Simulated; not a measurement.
MgTe (model structure, started from the NiAs type, P6₃/mmc, No. 194, 4 atoms in the cell): properties by level of theory

| level (code) | equilibrium lattice constant a (Å) | lattice parameter c (Å) |
|---|---|---|
| PBE | 4.232 | 6.882 |
| PBEsol | [?] | [?] |
| PBE-D3(BJ) | 4.158 | [?] |

Task: Fill in the missing entries.

Result: 
- PBEsol, equilibrium lattice constant a (Å): 4.179
- PBEsol, lattice parameter c (Å): 6.815
- PBE-D3(BJ), lattice parameter c (Å): 6.780

The program's density-functional and Hartree–Fock values are scalar-relativistic unless marked +SOC, with PAW data made under PBE.

The computed numbers hold no vibrational or temperature effects.

A model structure was made by putting elements into a prototype or built by hand; it is no filed structure, need not be a known phase, and can be a saddle point held by its symmetry.
